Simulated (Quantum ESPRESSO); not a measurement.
Worked example: self-consistent single point of SiRu (P2_13, 8 atoms in the cell) in Quantum ESPRESSO.

Method of the run: LDA (PZ), GBRV 1.5 ultrasoft (LDA) pseudopotentials (plane waves; Quantum ESPRESSO).

```yaml
crystal:
  lattice:
    - [4.79853, 0.00000, 0.00000]
    - [0.00000, 4.79853, 0.00000]
    - [0.00000, 0.00000, 4.79853]
  atoms:
    - { symbol: Si, position: [0.16242, 0.33758, 0.66242] }
    - { symbol: Si, position: [0.33758, 0.66242, 0.16242] }
    - { symbol: Si, position: [0.66242, 0.16242, 0.33758] }
    - { symbol: Si, position: [0.83758, 0.83758, 0.83758] }
    - { symbol: Ru, position: [0.87059, 0.62941, 0.37059] }
    - { symbol: Ru, position: [0.62941, 0.37059, 0.87059] }
    - { symbol: Ru, position: [0.37059, 0.87059, 0.62941] }
    - { symbol: Ru, position: [0.12941, 0.12941, 0.12941] }
```

Reference input (self-consistent single point, DFT, PBE, plane waves, GBRV 1.5 ultrasoft (PBE) pseudopotentials): ecutwfc = 40 Ry; ecutrho = 320 Ry; occupations = smearing; smearing = fd; degauss = 0.00147 Ry; potentials = {Si: si_pbe_v1.uspp.F.UPF, Ru: ru_pbe_v1.2.uspp.F.UPF}; K_POINTS = automatic 6 6 6 0 0 0; conv_thr = 1e-10 Ry; mixing_beta = 0.3. This run's input differs from it in these lines:

```diff
@@ -22,4 +22,4 @@
 ATOMIC_SPECIES
-Si    28.0850  si_pbe_v1.uspp.F.UPF
-Ru   101.0700  ru_pbe_v1.2.uspp.F.UPF
+Si    28.0850  si_lda_v1.uspp.F.UPF
+Ru   101.0700  ru_lda_v1.2.uspp.F.UPF
 ATOMIC_POSITIONS {crystal}
```

Output (repeated stretches shortened):

```
     Self-consistent Calculation

     iteration #  1     ecut=    40.00 Ry     beta= 0.30

     negative rho (up, down):  2.838E-01 0.000E+00

     total energy              =    -815.11491443 Ry
     estimated scf accuracy    <       7.69600713 Ry

     iteration #  2     ecut=    40.00 Ry     beta= 0.30

     negative rho (up, down):  2.825E-01 0.000E+00

     total energy              =    -816.62980352 Ry
     estimated scf accuracy    <       0.54173247 Ry

     iteration #  3     ecut=    40.00 Ry     beta= 0.30

     negative rho (up, down):  2.815E-01 0.000E+00

     total energy              =    -816.62684672 Ry
     estimated scf accuracy    <       0.09677889 Ry

   [... 8 blocks of this kind left out ...]

     iteration # 12     ecut=    40.00 Ry     beta= 0.30

     negative rho (up, down):  2.805E-01 0.000E+00

     total energy              =    -816.64469494 Ry
     estimated scf accuracy    <          9.9E-10 Ry

     iteration # 13     ecut=    40.00 Ry     beta= 0.30

     negative rho (up, down):  2.805E-01 0.000E+00
     End of self-consistent calculation

     the Fermi energy is    16.8099 ev

!    total energy              =    -816.64469494 Ry
     estimated scf accuracy    <          6.9E-11 Ry
     smearing contrib. (-TS)   =      -0.00001299 Ry
     internal energy E=F+TS    =    -816.64468195 Ry

     convergence has been achieved in  13 iterations

     negative rho (up, down):  2.805E-01 0.000E+00

     Forces acting on atoms (cartesian axes, Ry/au):

     atom    1 type  1   force =     0.00549923   -0.00549923    0.00549923
     atom    2 type  1   force =    -0.00549923    0.00549923    0.00549923
     atom    3 type  1   force =     0.00549923    0.00549923   -0.00549923
     atom    4 type  1   force =    -0.00549923   -0.00549923   -0.00549923
     atom    5 type  2   force =     0.00967934   -0.00967934    0.00967934
   [... lines left out ...]
     Total force =     0.038564     Total SCF correction =     0.000007
   [... lines left out ...]

     negative rho (up, down):  2.805E-01 0.000E+00
          total   stress  (Ry/bohr**3)                   (kbar)     P=     -188.67
  -0.00128253   0.00000000   0.00000000         -188.67        0.00        0.00
   0.00000000  -0.00128253   0.00000000            0.00     -188.67        0.00
   0.00000000   0.00000000  -0.00128253            0.00        0.00     -188.67

   JOB DONE.
```

The run converged in 13 iterations. Against the reference run the pressure goes from -9.01 to -18.87 GPa, the largest force goes from 0.260 to 0.431 eV/Å and the gap on the mesh goes from 0.254 to 0.238 eV.

The starting cell comes from a database of computed structures (which also holds hypothetical and non-ambient phases and stackings), without a prior relaxation at this level. Its lattice was rescaled by a random factor within 2.5 % of one. Spin polarisation is off. With a pressure of about -19 GPa the cell is away from its equilibrium volume at this level.

Cost on one core of a shared machine: roughly 2 min.
